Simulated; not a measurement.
Results of r²SCAN (plane waves, PAW) for Cs2SnI6 (model structure, started from the K2PtCl6 type, Fm-3m, No. 225, 9 atoms in the cell).

Settings: plane-wave cutoff 560 eV, 6×6×6 k mesh, Fermi–Dirac smearing 0.01 eV, scalar-relativistic PAW data made under PBE.

Cell (relaxed at this level):

```cif
data_Cs8I24Sn4
_chemical_formula_sum 'Cs8 Sn4 I24'
_space_group_name_H-M_alt 'Fm-3m'
_space_group_IT_number 225
_space_group_name_Hall '-F 4 2 3'
_cell_length_a 11.83720
_cell_length_b 11.83720
_cell_length_c 11.83720
_cell_angle_alpha 90.000
_cell_angle_beta 90.000
_cell_angle_gamma 90.000
loop_
_atom_site_label
_atom_site_type_symbol
_atom_site_symmetry_multiplicity
_atom_site_Wyckoff_symbol
_atom_site_fract_x
_atom_site_fract_y
_atom_site_fract_z
_atom_site_occupancy
Cs1 Cs 8 c 0.25000 0.25000 0.25000 1
Sn1 Sn 4 a 0.00000 0.00000 0.00000 1
I1 I 24 e 0.00000 0.00000 0.24372 1
```
(The calculation used a cell of 9 atoms; values per cell refer to that cell.)

Q: Predict the band gap.

A: 
* **band gap**: 0.46 eV

Spin–orbit coupling is not included; with these elements it can move the gap by several tenths of an eV or more.

Static lattice: no zero-point or thermal effects.

It cost roughly 100 core-seconds of CPU time.

A model structure was made by putting elements into a prototype or built by hand; here it ended with the formula and space group of a phase in our tables.

The program is an electronic-structure code.
